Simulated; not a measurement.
One structure in several materials: (110) film, 6 layers, bare, biaxial strain -3.0 %. Model cells with vacuum, each cut from its own PBE crystal and relaxed in the symmetry of the start; in-plane lattice held, smallest surface cell. Spin was allowed only where a name says so.

Candidates: ZnS (zinc blende); GaP (zinc blende); BP (zinc blende); BN (zinc blende). Scalar-relativistic, no spin-orbit coupling.

Put the candidates in order of gap, lowest first, for the program with PBE.

BP (zinc blende) (0.22 eV), GaP (zinc blende) (0.94 eV), ZnS (zinc blende) (2.3 eV), BN (zinc blende) (2.5 eV)
